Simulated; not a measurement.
Starting structure for the (001) surface of alpha cristobalite (a metastable polymorph) in its 1x1 cell (cut with top plane O, bottom plane O), relaxed from an ideal cut (the real face may reconstruct), outermost plane spacing 0.70 Å in the ideal cut (one of several cuts of this face), with 2 O a cell over the bulk's ratio, from a spin-polarised start.

```xyz
20
Lattice="5.0830 0.0000 0.0000 0.0000 5.0830 0.0000 0.0000 0.0000 27.5000" Properties=species:S:1:pos:R:3 pbc="T T T"
O      1.3158     3.0174     8.0760
O      1.2258     0.4759     8.7758
Si     1.0474     4.0356     9.3132
O      4.6072     3.8573     9.8507
O      2.0657     3.7673    10.5505
Si     3.5889     3.5889    11.0879
O      3.7673     2.0657    11.6254
O      3.8573     4.6072    12.3252
Si     4.0356     1.0474    12.8626
O      0.4759     1.2258    13.4001
O      3.0174     1.3158    14.0999
Si     1.4941     1.4941    14.6374
O      1.3158     3.0174    15.1748
O      1.2258     0.4759    15.8746
Si     1.0474     4.0356    16.4121
O      4.6072     3.8573    16.9495
O      2.0657     3.7673    17.6493
Si     3.5889     3.5889    18.1868
O      3.7673     2.0657    18.7242
O      3.8573     4.6072    19.4240
```

All values below come from PBE (plane waves to 420 eV, PAW).

Set-up: 20 atoms, O14Si6, 11.3 Å thick at the start; mesh 5x5x1; 0.025 eV smearing; dipole correction on; all atoms relaxed; start symmetry kept, larger cells not searched; spin-polarised from one start with parallel moments (other orders not tried), no spin-orbit, no U.

**Question.** Which atoms move most when this structure relaxes, how far, and what energy is gained?

**Answer.** the energy falls by 0.44 eV. The run ends with a moment of 4.0 μB a cell. Moves over a fifth of the largest (Å, atoms counted from 1):

```
atom     Δx     Δy     Δz
----  -----  -----  -----
O1     0.09   1.02  -0.22
O20    0.09  -1.02   0.22
O2     0.00   0.35   0.33
O19    0.00  -0.35  -0.33
Si3   -0.02   0.28   0.11
Si18  -0.02  -0.28  -0.11
```

Path of the relaxation:

| step | E − E_final (eV) | largest force component (eV/Å) |
|---|---|---|
| 1 | 0.442 | 0.621 |
| 3 | 0.153 | 0.427 |
| 5 | 0.053 | 0.308 |
| 7 | 0.016 | 0.257 |
| 8 | 0.010 | 0.143 |
| 10 | 0.000 | 0.015 |
| 12 | 0.000 | 0.023 |
| 14 | 0.000 | 0.018 |
